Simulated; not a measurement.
# Sn under a change: uniaxial strain ε_xx = +1.31 %

The parent structure is Sn (space group I4_1/amd, No. 141; a = 5.950 Å, c = 3.214 Å; relaxed with 0.1 eV smearing). Axes: x, y, z lie along a, b, c of the conventional cell.

Perturbation: the cell is stretched by 1.31 % along x with no lateral relaxation; the atoms relax in the strained cell.

The values are results of PBE/PAW, scalar-relativistic without spin-orbit coupling, earlier PAW set, not measurements. Γ-centred 20×20×20 mesh, Fermi–Dirac width 0.1 eV.

The volume per atom goes up by 0.37 Å³, from 28.44 Å³ to 28.81 Å³ and the space group becomes Imma (No. 74) (base: I4_1/amd (No. 141)). The shortest interatomic distance rises by 0.0165 Å to 3.098 Å and the energy rises by 0.9 meV/atom. The pressure (mean of the normal stresses, compression positive) goes from zero to -0.6 GPa and the band gap is still zero. The stress (xx, yy, zz, yz, xz, xy; compression positive) amounts to (-0.8, -0.7, -0.3, 0.0, 0.0, 0.0) GPa.

Stability against distortions was not tested.
